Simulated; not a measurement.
## (AlAs)4/(ZnSe)4 wurtzite (10-10) superlattice on AlAs (AlAs and ZnSe held in this type, which need not be the stable form)

A (10-10) superlattice of 4 layers of AlAs and 4 of ZnSe (both in the wurtzite type), in-plane lattice that of AlAs; the cell holds Al8As8Zn8Se8 (AlAs and ZnSe held in this type, which need not be the stable form). Offsets are the edge of ZnSe less that of AlAs.

Levels used, each named beside its values: PBE (plane waves to 420 eV, PAW); HSE06 (plane waves to 420 eV, PAW). Geometries and values that name no level are of the first. Spin–orbit coupling is left out; PBE gaps are too small against experiment. Its k-point mesh 6×4×1, Fermi–Dirac width 0.01 eV. HSE06 ran on meshes of its own (5×3×3); its edges and gaps are taken over the mesh and over extra points off it, mostly where PBE has its edges.

```
Property                                                               Value
------------------------------------------------------------------  --------
period                                                               28.02 Å
in-plane lattice vector                                              4.042 Å
PBE gap of the superlattice over the mesh and listed points off it   1.13 eV
valence offset, ZnSe less AlAs (PBE)                                -0.48 eV
valence offset, ZnSe less AlAs (HSE06 edges on the PBE line-up)     -0.68 eV
```

```
CELL_PARAMETERS angstrom
      4.04208     0.00000     0.00000
      0.00000     6.64291     0.00000
      0.00000     0.00000    28.02395
ATOMIC_POSITIONS crystal
  Al 0.00000 0.99920 0.00104
  As 0.00000 0.36944 0.00062
  Al 0.50000 0.48863 0.04225
  As 0.50000 0.86431 0.04059
  Al 0.50000 0.99158 0.12411
  As 0.50000 0.36579 0.12567
  Al 0.00000 0.49088 0.16708
  As 0.00000 0.86545 0.16559
  Al 0.00000 0.99088 0.24889
  As 0.00000 0.36545 0.25038
  Al 0.50000 0.49158 0.29186
  As 0.50000 0.86579 0.29030
  Al 0.50000 0.98863 0.37372
  As 0.50000 0.36431 0.37538
  Al 0.00000 0.49920 0.41493
  As 0.00000 0.86944 0.41535
  Zn 0.00000 0.99691 0.49688
  Se 0.00000 0.37987 0.49870
  Zn 0.50000 0.51537 0.54045
  Se 0.50000 0.88680 0.54196
  Zn 0.50000 0.01067 0.62509
  Se 0.50000 0.38554 0.62354
  Zn 0.00000 0.51167 0.66554
  Se 0.00000 0.88589 0.66706
  Zn 0.00000 0.01167 0.75043
  Se 0.00000 0.38589 0.74891
  Zn 0.50000 0.51067 0.79089
  Se 0.50000 0.88554 0.79243
  Zn 0.50000 0.01537 0.87552
  Se 0.50000 0.38680 0.87401
  Zn 0.00000 0.49691 0.91909
  Se 0.00000 0.87987 0.91727
```
